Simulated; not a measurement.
# A constructed model of the (111) surface of fcc Ir, a layer of In in place of the third plane (bottom of the slab: a bare face, its two planes held)

All values below come from PBE (plane waves to 420 eV, PAW).

Slab: 6 atoms, 11.2 Å thick at the start with caps and adatoms (thin: gaps and levels are the slab's own); k 16x16x1, smearing 0.1 eV, dipole-corrected; 2 atoms held, the rest relaxed; held to the start's symmetry, so lower structures may exist; no spin, no spin-orbit, no U. In PBE it lies 0.29 eV a 1x1 cell over the lowest computed structure of the same composition (a layer of In in place of the second plane).

| Item | Result |
|---|---|
| work function of the top face | 5.67 eV |
| energy released by relaxation | 0.21 eV |
| cost | around 2.3 core-minutes (rough) |
